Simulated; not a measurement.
Start of a relaxation of rock-salt NbN (1 1 1) on wurtzite ZnO (0 0 1) (film strained to the substrate, started from cuts of the bulks and a machine-learned relaxation; slabs Zn6O6 and N4Nb4, which can lie off the formulas), prepared with a machine-learned potential:

```
CELL_PARAMETERS angstrom
      3.27949     0.00000     0.04599
      1.63974     2.84012     0.08301
     -0.57738     1.28155    26.33809
ATOMIC_POSITIONS crystal
  Zn 0.44794 0.28420 0.05980
  Zn 0.79937 0.59056 0.16109
  O  0.45657 0.27307 0.13485
  O  0.77144 0.63324 0.03376
  Zn 0.49238 0.21998 0.26276
  Zn 0.86337 0.48715 0.36342
  O  0.52053 0.16983 0.33822
  O  0.81591 0.56935 0.23641
  Zn 0.58397 0.05839 0.46384
  Zn 0.97971 0.28955 0.56563
  O  0.63626 0.97340 0.54013
  O  0.90752 0.40818 0.43947
  N  0.03452 0.19917 0.64264
  N  0.42154 0.45045 0.72776
  N  0.79498 0.69943 0.81879
  N  0.14986 0.97931 0.91121
  Nb 0.69309 0.86503 0.67990
  Nb 0.13971 0.04411 0.77318
  Nb 0.46385 0.34272 0.86466
  Nb 0.83153 0.62148 0.95064
```

Level of theory: PBE (plane waves to 420 eV, PAW). Scalar-relativistic, without spin–orbit coupling; the runs are not spin-polarised. Its k-point mesh 11×11×1, Fermi–Dirac width 0.05 eV.

Held fixed: cell quantities a, b, gamma; free forces relaxed under 0.04 eV/Å.

What does it relax into, and how much energy is released?

The energy falls by 0.314 eV, and the end has space group P1.

```
CELL_PARAMETERS angstrom
      3.27930    -0.00026     0.05816
      1.63960     2.83993     0.09199
     -0.47971     1.30842    26.33560
ATOMIC_POSITIONS crystal
  Zn 0.47756 0.28396 0.05949
  Zn 0.84494 0.54976 0.16073
  O  0.50279 0.23400 0.13431
  O  0.80223 0.63431 0.03405
  Zn 0.54546 0.14906 0.26171
  Zn 0.91255 0.41478 0.36264
  O  0.57070 0.09843 0.33709
  O  0.87000 0.49963 0.23587
  Zn 0.61275 0.01399 0.46353
  Zn 0.97961 0.27950 0.56521
  O  0.63760 0.96348 0.53912
  O  0.93744 0.36425 0.43820
  N  0.00307 0.22935 0.64192
  N  0.36504 0.50612 0.72688
  N  0.73043 0.77616 0.82146
  N  0.09522 0.04730 0.91466
  Nb 0.68235 0.87075 0.67992
  Nb 0.04625 0.14421 0.76952
  Nb 0.41289 0.41170 0.86800
  Nb 0.77515 0.68788 0.95386
```
